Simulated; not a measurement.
```xyz
52
Lattice="6.0794 -0.0003 -0.0867 -0.0004 6.0798 -0.0440 -0.9550 1.2902 32.1290" Properties=species:S:1:pos:R:3 pbc="T T T"
Cu     0.0125     5.9332     6.2285
Cu     3.0414     2.8832     6.2073
Cu     3.0721     5.8394     3.1342
Cu    -0.1115     2.9397     3.2035
Cu     0.0919     5.9786    12.3116
Cu     3.1386     2.9302    12.2951
Cu     3.0912     5.9466     9.2290
Cu     0.0501     2.9160     9.2921
Cu     3.1151     5.9333    15.3282
Cu     0.1922     3.0135    15.3763
I      4.5455     1.3574     4.6884
I      1.5046     4.3968     4.7088
I      1.4624     1.3355     1.8180
I      4.4955     4.3759     1.5607
I      4.6326     1.4037    10.7539
I      1.5924     4.4407    10.7822
I      1.5491     1.3793     7.7711
I      4.5879     4.4201     7.6948
I      4.7344     1.4415    16.7165
I      1.6791     4.4685    16.9028
I      1.6382     1.4203    13.8358
I      4.6755     4.4694    13.7693
Al     4.0826     3.7245    22.0756
Al     1.6424     4.9452    22.1025
Al     2.8725     1.3204    22.1155
Al     0.4226     2.5168    22.1203
Al    -0.7865     6.1829    22.1353
Al     4.6577     1.8789    19.5031
Al     2.2596     3.1101    19.9031
Al     3.4479     5.5740    19.9746
Al     0.9854     6.7576    19.9874
Al    -0.2132     4.2976    19.9973
Al     4.1304     3.7742    26.3231
Al     1.7039     4.9996    26.3407
Al     2.9307     1.3471    26.3589
Al     0.4903     2.5583    26.3945
Al    -0.7258     6.1992    26.3735
Al     4.7195     1.9346    24.2099
Al     2.2753     3.1476    24.2430
Al     3.5010     5.5762    24.2223
Al     1.0758     6.7985    24.2403
Al    -0.1509     4.3723    24.2716
Al     4.2460     3.8050    30.5763
Al     1.7671     4.9912    30.6456
Al     2.9354     1.3936    30.6231
Al     0.5513     2.5978    31.1668
Al    -0.6686     6.2806    30.6516
Al     4.7864     1.9762    28.4714
Al     2.3318     3.1808    28.4936
Al     3.5598     5.6195    28.4609
Al     1.1199     6.8455    28.4838
Al    -0.0816     4.3941    28.5148
```

The first 22 atoms are the substrate (CuI-zb), the rest the film (Al).

Level of theory: PBE (plane waves to 420 eV, PAW). No spin–orbit coupling; the runs are not spin-polarised; PBE gaps are too small against experiment. Its k-point mesh 4×4×1, Fermi–Dirac width 0.05 eV.

Problem. Describe the bonding at the interfaces and give the barriers.

Solution. A periodic stack without vacuum, fcc Al (0 0 1) on zinc-blende CuI (0 0 1) (film strained to the substrate, started from cuts of the bulks and a machine-learned relaxation; slabs Cu10I12 and Al30, which can lie off the formulas): substrate slab Cu10I12, film Al30, surface cells [[0, -1], [2, 1]] and [[-3, -1], [-1, -2]], film strained by -4.9 and -4.9 %, outermost planes I/I and Al/Al as cut, which need not be the usual terminations and can put a slab off its formula.
- interface area: 37.0 Å²
- period: 32.12 Å
- heights between the nearest atoms of the two slabs at the two interfaces: 2.62 and 2.59 Å
- Al–I contacts across the interfaces within 1.22 times the sum of covalent radii: 2, mean 2.80 Å
- hole barrier (PBE): 0.04 eV
- electron barrier (PBE): 1.06 eV
